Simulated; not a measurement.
**By hand: formation energy of the neutral Ag_i in TiS2 (CdI2 type, P-3m1)**

Subject: the formation energy of the neutral Ag_i in TiS2 (CdI2 type, P-3m1). Reaction: 18 TiS2 (CdI2 type) + Ag (fcc) → cell A.

A: a supercell of 54 sites of TiS2 (CdI2 type, P-3m1) with Ag off the lattice sites (6 S at 2.49 Å and 2 Ti at 2.93 Å); partly filled levels (a metallic host or states in the gap) with PBE; an odd number of electrons; spin state with PBE: no moments.

Setting: static, neutral cells (PAW) whose structures rest at the PBE+D3(BJ) level. The program runs with its PAW set soft_1. Other levels take these structures. The lattices are those relaxed with PBE+D3(BJ), so at other levels the solids can be strained. Larger cells are relaxed from a start prepared with the learned potential CHGNet, on a coarser mesh till forces fall under 0.03 eV/Å, which some starts already meet. A dispersion term (D3(BJ), or D4 for r2SCAN) was computed beside these levels and is taken off wherever the name lacks it. Space groups of crystals are read within 0.01 Å. Mesh and cell size may move defect energies by 0.1 eV or more. The value holds for the reservoirs listed; other chemical potentials shift it. Cell A has symmetry C2/m within 0.02 Å and got no random move, so less symmetric positions, which may lie lower, weren't tried.

Total energies of the cells in eV, at zero smearing width. They compare only within one column; the weights balance every element.

```json
[
 {"cell": "A: TiS2:Ag_i", "atoms": "55", "weight": "+1", "r2SCAN": "-85370.87833"},
 {"cell": "TiS2 (CdI2 type)", "atoms": "54", "weight": "−1", "r2SCAN": "-77767.63963"},
 {"cell": "Ag (fcc)", "atoms": "1", "weight": "−1", "r2SCAN": "-7604.00362"}
]
```

r2SCAN: (-85370.87833) − (-77767.63963) − (-7604.00362) = 0.765 eV.

What follows from the r2SCAN value: With the reservoirs of the reaction as written, and without entropy terms or charged states, the share of sites that hold the defect in equilibrium is exp(−0.76 eV/k_BT) = 1.5×10^-4 at 1000 K.
